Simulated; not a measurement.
Start from Al in the fcc (Cu type) structure (space group Fm-3m, No. 225; a = 3.994 Å; relaxed with 0.1 eV smearing). Axes: x, y, z lie along the cube axes.

Level of theory: Kohn–Sham DFT with the r2SCAN functional, run with PAW and 500 eV plane waves, no SOC.

Modification: compressive biaxial strain of 1.25 % in the plane normal to [111], as in epitaxy on a mismatched substrate; the out-of-plane cell vector and the atoms relax.

Problem. Estimate the effect on the out-of-plane strain and energy relative to the base.

Solution. The out-of-plane strain amounts to +1.10 %; the energy increases by 2.6 meV/atom.

Stability against distortions was not tested.
